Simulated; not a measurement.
The reference is NaCl in the rock salt structure (space group Fm-3m, No. 225; a = 5.6955 Å). Axes: x, y, z lie along the cube axes.

All numbers come from PBE (plane waves to 420 eV, PAW, no SOC).

Before the change:

| Quantity | Result |
|---|---|
| Valence-band top at Γ | 0.00, 0.00, 0.00 eV |

It is then changed as follows: tensile biaxial strain of 2.00 % in the plane normal to [001], as in epitaxy on a mismatched substrate; the out-of-plane cell vector and the atoms relax.

Q: What does the calculation give for the valence-band top at Γ after the change?

A: The valence-band top at Γ (three highest levels, from the VBM) becomes 0.00, 0.00, -0.03 eV (base: 0.00, 0.00, 0.00 eV).

Q: What happens to the in-plane stress?

A: The mean in-plane stress (compression positive) is -0.9 GPa.

Q: What does the calculation give for the energy relative to the base after the change?

A: The energy increases by 2.8 meV/atom.

The levels and masses belong to the bands next to the band gap. No phonon test of stability was made.

The program is a first-principles code.
